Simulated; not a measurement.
An input for Sc-slab on GaN-ML (a run towards one local minimum of the spacing) (facing Sc atop Ga, held by symmetry; GaN-ML a predicted or substrate-bound sheet, here free; layers strained to one cell):

Input:
```yaml
crystal:
  lattice:
    - [3.207047214, 0.0, 0.0]
    - [-1.603523607, 2.777384359, 0.0]
    - [0.0, 0.0, 28.75]
  atoms:
    - { symbol: Ga, position: [0.333333333, 0.666666667, 0.30724303] }
    - { symbol: N, position: [0.666666667, 0.333333333, 0.305433345] }
    - { symbol: Sc, position: [0.333333333, 0.666666667, 0.425152735] }
    - { symbol: Sc, position: [0.666666667, 0.333333333, 0.511428943] }
    - { symbol: Sc, position: [0.333333333, 0.666666667, 0.601996215] }
    - { symbol: Sc, position: [0.666666667, 0.333333333, 0.690484931] }
  symmetry: { detect: true }
basis:
  ecutwfc: 500
  ecutrho_ratio: 4
  xc_grid: 4
kpoints:
  mp_grid: { grid: [15, 15, 1] }
hamiltonian:
  xc: r2scan
  dispersion: none
  pseudopotentials: { kind: paw }
scf:
  n_extra_bands: 17
  occupations: { method: fermi_dirac, width: 0.05 }
  convergence: { dr2_threshold: 0.000000001 }
output:
  eigenvalues: true
efield:
  axis: 3
  dipole_correction: true
```

Calculation: r2SCAN (plane waves to 500 eV, PAW). Spin–orbit coupling is left out. Its k-point mesh 15×15×1, Fermi–Dirac width 0.05 eV. A dipole correction is on.

Problem. What does the end of the output print (band table and long remarks left out, numbers rounded to eight decimals)?

Solution. 
```
SCF converged after 15 iterations
Free energy (F): -12736.135223 eV
Harris-Foulkes:  -12736.135223 eV  (|F-HF|=2.36e-11)
Internal energy: -12736.054088 eV  (E = F + TS)
E sigma→0 (E₀):  -12736.094655 eV
Entropy (-TS):   -0.081135 eV (-13.522 meV/atom)
Fermi energy:    2.823504 eV
Dipole field:    D = -0.013729 V/Å  (p = -0.019430 e·Å, saw-weighted, corrected)
Work function:   Φ+ = 3.7752 eV   Φ− = 3.3805 eV
Levels:          The Fermi level and band energies are counted from a zero that moves with the ramp; work functions are not
--- Per-component energies (eV) ---
  E_band       = -1175.181959
  E_kinetic    = 1288.479320
  E_local      = -54446.097126  (includes V_loc(G=0)·N_el)
  E_nonlocal   = 805.595097
  E_hartree    = 26387.426942
  E_xc         = -520.349101
  E_vxc        = -707.816868  (∫ρ·V_xc dr)
  E_paw        = -5991.897283  (= ΣΔE_a)
  E_vpaw       = -935.553582  (= ΣTr[D̂ρ^β])
  E_aug_tail   = 0.000002  (compensation charges beyond the density's cutoff)
  E_vtau       = 45.687372  (kinetic-family band-sum trace: ∫τ·v_τ [+ j·A + Jᵃ·Aᵃ] dr)
  E_efield     = 0.000133  (sawtooth field / dipole correction)
  E_vefield    = -0.328314  (∫n·V_field dr)
  E_ewald      = 19742.424530
  E_core_change = -1.636602  (= ΣΔE_core)
  E_smearing   = -0.081135  (= −TS)
  E_closure    = 0.000000  (closes the sum)
  Σ components = -12736.135223   (vs F -12736.135223, Δ=0.00e0)
```

Cost: about 60 core-seconds (a rough figure).
